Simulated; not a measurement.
As vacancy (V_As) (NbAs (I4_1md) host)

Method: PBE, PAW (plane waves to 420 eV). Set-up: 72-site cell; 4×4×3 shifted k-points; start: the As site; finite-size errors of tenths of an eV; the relaxation kept the symmetry of the starting site; flagged in the runs: a host that isn't quite at rest in this cell.

Neighbours after relaxation, in Å: of the emptied site: Nb 2.62, Nb 2.62, Nb 2.63, Nb 2.63, Nb 2.63, Nb 2.63.

Formation energies E_f are those of the neutral cell. Chemical conditions: As-rich (Δμ(As) = 0.00 eV; only phases computed here count, gases as isolated molecules at 0 K); Nb-rich (Δμ(As) = -1.39 eV; only phases computed here count, gases as isolated molecules at 0 K). Reference phases: As: rhombohedral As.

| charge | moment (μB) | largest move off a lattice site (Å) | E_f, As-rich (eV) | E_f, Nb-rich (eV) |
|---|---|---|---|---|
| 0 | not spin-polarised | 0.06 | 4.10 | 2.72 |

Flagged in the runs: a host that isn't quite at rest in this cell.

All states together cost very roughly 30 core-minutes.
